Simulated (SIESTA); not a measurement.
## Input and output of a self-consistent single point for ZnGa2O4 (Fd-3m, 14 atoms in the cell) (SIESTA)

Method: GGA PBE, numerical atomic orbitals TZP, PseudoDojo PBE standard norm-conserving potentials (rewritten from UPF to PSML) in SIESTA.

Input:

```
# files in the folder: Zn.psml Ga.psml O.psml (PseudoDojo PBE standard)
SystemName  ZnGa2O4
SystemLabel ZnGa2O4

NumberOfAtoms                14
NumberOfSpecies              3
%block ChemicalSpeciesLabel
  1 30 Zn
  2 31 Ga
  3 8 O
%endblock ChemicalSpeciesLabel
LatticeConstant              1.0 Ang
%block LatticeVectors
     0.000000000    4.240386000    4.240386000
     4.240386000    0.000000000    4.240386000
     4.240386000    4.240386000    0.000000000
%endblock LatticeVectors
AtomicCoordinatesFormat      Fractional
%block AtomicCoordinatesAndAtomicSpecies
     0.000000000    0.000000000    0.000000000  1
     0.250000000    0.250000000    0.250000000  1
     0.625000000    0.125000000    0.625000000  2
     0.125000000    0.625000000    0.625000000  2
     0.625000000    0.625000000    0.125000000  2
     0.625000000    0.625000000    0.625000000  2
     0.387000000    0.839000000    0.387000000  3
     0.411000000    0.863000000    0.863000000  3
     0.387000000    0.387000000    0.839000000  3
     0.863000000    0.411000000    0.863000000  3
     0.387000000    0.387000000    0.387000000  3
     0.863000000    0.863000000    0.863000000  3
     0.839000000    0.387000000    0.387000000  3
     0.863000000    0.863000000    0.411000000  3
%endblock AtomicCoordinatesAndAtomicSpecies

XC.functional                GGA
XC.authors                   PBE
PAO.BasisSize                TZP
PAO.EnergyShift              0.01 Ry
MeshCutoff                   400 Ry
%block kgrid.MonkhorstPack
    7   0   0  0.0
    0   7   0  0.0
    0   0   7  0.0
%endblock kgrid.MonkhorstPack
OccupationFunction           MP
OccupationMPOrder            0
ElectronicTemperature        50.0 meV

MaxSCFIterations             150
SCF.Mixer.Method             Pulay
SCF.Mixer.Weight             0.25
SCF.Mixer.History            6
SCF.DM.Tolerance             1.0E-04
Diag.ParallelOverK           true
WriteForces                  true
Charge.Mulliken              end
```

Output (repeated stretches shortened):

```
reinit: Reading from file input.fdf

reinit: System Name: ZnGa2O4
reinit: System Label: ZnGa2O4

coor:   Atomic-coordinates input format  =     Fractional

siesta: Atomic coordinates (Bohr) and species
siesta:      0.00000   0.00000   0.00000  1        1
siesta:      4.00658   4.00658   4.00658  1        2
siesta:      6.00988  10.01646   6.00988  2        3
siesta:     10.01646   6.00988   6.00988  2        4
siesta:      6.00988   6.00988  10.01646  2        5
siesta:     10.01646  10.01646  10.01646  2        6
siesta:      9.82414   6.20219   9.82414  3        7
siesta:     13.83073  10.20878  10.20878  3        8
siesta:      9.82414   9.82414   6.20219  3        9
siesta:     10.20878  13.83073  10.20878  3       10
siesta:      6.20219   6.20219   6.20219  3       11
siesta:     13.83073  13.83073  13.83073  3       12
siesta:      6.20219   9.82414   9.82414  3       13
siesta:     10.20878  10.20878  13.83073  3       14

siesta: System type = bulk

initatomlists: Number of atoms, orbitals, and projectors:     14   274   212

siesta: ******************** Simulation parameters ****************************
redata: Spin configuration                          = none
redata: Time-Reversal Symmetry                      = T
redata: Number of Atomic Species                    =        3
redata: Mesh Cutoff                                 =   400.0000 Ry
redata: Net charge of the system                    =     0.0000 |e|
redata: Min. number of SCF Iter                     =        0
redata: Max. number of SCF Iter                     =      150
redata: SCF convergence failure will abort job
redata: SCF mix quantity                            = Hamiltonian
redata: Mix DM or H after convergence               =   F
redata: Recompute H after scf cycle                 =   F
redata: Mix DM in first SCF step                    =   T
redata: No kicks to SCF
   [... lines left out ...]
diag: Used triangular part                          = Lower
diag: Absolute tolerance                            =  0.100E-15
diag: Orthogonalization factor                      =  0.100E-05
diag: Memory factor                                 =  1.0000

superc: Internal auxiliary supercell:     5 x     5 x     5  =     125
superc: Number of atoms, orbitals, and projectors:   1750  34250  26500

                        Single-point calculation

superc: Internal auxiliary supercell:     5 x     5 x     5  =     125
superc: Number of atoms, orbitals, and projectors:   1750  34250  26500

outcell: Unit cell vectors (Ang):
        0.000000    4.240386    4.240386
        4.240386    0.000000    4.240386
        4.240386    4.240386    0.000000

outcell: Cell vector modules (Ang)   :    5.996811    5.996811    5.996811
outcell: Cell angles (23,13,12) (deg):     60.0000     60.0000     60.0000
outcell: Cell volume (Ang**3)        :    152.4917
new_DM -- step:     1
Initializing Density Matrix...

Attempting to read DM from file... Failed...
DM filled with atomic data:

InitMesh: MESH = 60 x 60 x 60 = 216000
InitMesh: Mesh cutoff (required, used) =   400.000   415.007 Ry

stepf: Methfessel-Paxton step function
       Using Hermite-Gauss polynomials of order  0
        iscf     Eharris(eV)        E_KS(eV)     FreeEng(eV)     dDmax    Ef(eV) dHmax(eV)
   scf:    1   -22867.285456   -23153.808259   -23153.843967  1.637881 -0.552288 61.378008
   scf:    2   -23318.578212   -23297.205661   -23297.205661  0.923803 -4.924854  6.783704
   scf:    3   -23300.536207   -23299.051758   -23299.051758  0.066525 -4.007211  3.195172
   scf:    4   -23299.934996   -23299.649585   -23299.649585  0.065902 -5.433552  0.593940
   scf:    5   -23299.687233   -23299.670660   -23299.670660  0.016649 -5.509672  0.114133
   scf:    6   -23299.671386   -23299.671098   -23299.671098  0.001526 -5.515351  0.112600
   scf:    7   -23299.671057   -23299.671268   -23299.671268  0.004224 -5.566239  0.055338
   scf:    8   -23299.671446   -23299.671401   -23299.671401  0.001209 -5.553656  0.004054
   scf:    9   -23299.671405   -23299.671404   -23299.671404  0.000104 -5.553028  0.001547
   scf:   10   -23299.671404   -23299.671404   -23299.671404  0.000050 -5.552616  0.000297
SCF Convergence by DM+H criterion
max |DM_out - DM_in|         :     0.0000497257
max |H_out - H_in|      (eV) :     0.0002968975
SCF cycle converged after 10 iterations

Using DM_out to compute the final energy and forces

siesta: E_KS(eV) =           -23299.6714

siesta: E_KS - E_eggbox =    -23299.6714

siesta: Atomic forces (eV/Ang):
     1   -0.000213   -0.000213   -0.000213
     2    0.000213    0.000213    0.000213
     3   -0.000000   -0.000000    0.000000
     4   -0.000000   -0.000000   -0.000000
     5   -0.000000   -0.000000   -0.000000
     6   -0.000000    0.000000    0.000000
     7    0.063415   -0.063171    0.063416
     8    0.063171   -0.063416   -0.063416
     9    0.063415    0.063416   -0.063172
    10   -0.063415    0.063171   -0.063416
    11   -0.064004   -0.064004   -0.064004
    12    0.064004    0.064004    0.064004
    13   -0.063171    0.063416    0.063416
    14   -0.063415   -0.063416    0.063172
   Tot    0.000000   -0.000000   -0.000000
   Max    0.064004
   Res    0.048003    sqrt( Sum f_i^2 / 3N )
   Max    0.064004    constrained

Stress tensor Voigt[x,y,z,yz,xz,xy] (kbar):       18.20       18.20       18.20       -0.45       -0.45       -0.45
(Free)E + p*V (eV/cell)   -23301.4039
Target enthalpy (eV/cell)   -23299.6714

siesta: Program's energy decomposition (eV):
siesta: Ebs     =     -3233.734640
siesta: Eions   =     27255.045496
siesta: Ena     =      1329.803108
siesta: Ekin    =     14333.704880
siesta: Enl     =     -7382.250880
siesta: Eso     =         0.000000
siesta: Edftu   =         0.000000
siesta: DEna    =        83.522894
siesta: DUscf   =        12.125198
siesta: DUext   =         0.000000
siesta: Ex      =     -4179.957045
siesta: Ec      =      -241.574063
siesta: Exc     =     -4421.531108
siesta: Eharris =    -23299.671404
siesta: Etot    =    -23299.671404
siesta: FreeEng =    -23299.671404

siesta: Atomic forces (eV/Ang):
siesta:      1   -0.000213   -0.000213   -0.000213
siesta:      2    0.000213    0.000213    0.000213
siesta:      3   -0.000000   -0.000000    0.000000
siesta:      4   -0.000000   -0.000000   -0.000000
   [... lines left out ...]
siesta: Cell volume =        152.491688 Ang**3
siesta:         -18.20316871        -23.33067369  kBar
   [... lines left out ...]
             -0.315   0.473   0.473   0.473   0.006   0.006   0.008   0.006

              0.008
  11  6.429   1.409  -0.180   0.460   1.409   1.409   1.409  -0.315  -0.315
             -0.315   0.473   0.473   0.473   0.006   0.006   0.008   0.006

              0.008
  12  6.429   1.409  -0.180   0.460   1.409   1.409   1.409  -0.315  -0.315
             -0.315   0.473   0.473   0.473   0.006   0.006   0.008   0.006

              0.008
  13  6.429   1.409  -0.180   0.460   1.409   1.409   1.409  -0.315  -0.315
             -0.315   0.473   0.473   0.473   0.006   0.006   0.008   0.006

              0.008
  14  6.429   1.409  -0.180   0.460   1.409   1.409   1.409  -0.315  -0.315
             -0.315   0.473   0.473   0.473   0.006   0.006   0.008   0.006

              0.008

mulliken: Qtot =      140.000

Mulliken Atomic Populations:
Atom #   charge [q] valence [e]  Species
     1     1.132939   18.867061  Zn
     2     1.132939   18.867061  Zn
     3     0.290639   12.709361  Ga
     4     0.290639   12.709361  Ga
     5     0.290639   12.709361  Ga
     6     0.290777   12.709223  Ga
     7    -0.428578    6.428578  O
     8    -0.428578    6.428578  O
     9    -0.428578    6.428578  O
    10    -0.428578    6.428578  O
    11    -0.428552    6.428552  O
    12    -0.428552    6.428552  O
    13    -0.428578    6.428578  O
    14    -0.428578    6.428578  O
 Total     0.000000
```

The run converged in 10 iterations.

The starting cell has typed, rounded lattice constants, without a prior relaxation at this level. Its lattice was rescaled by a random factor within 2.5 % of one. Values carry the incompleteness of an atom-centred basis.

Cost on one core of a shared machine: roughly 3 min.
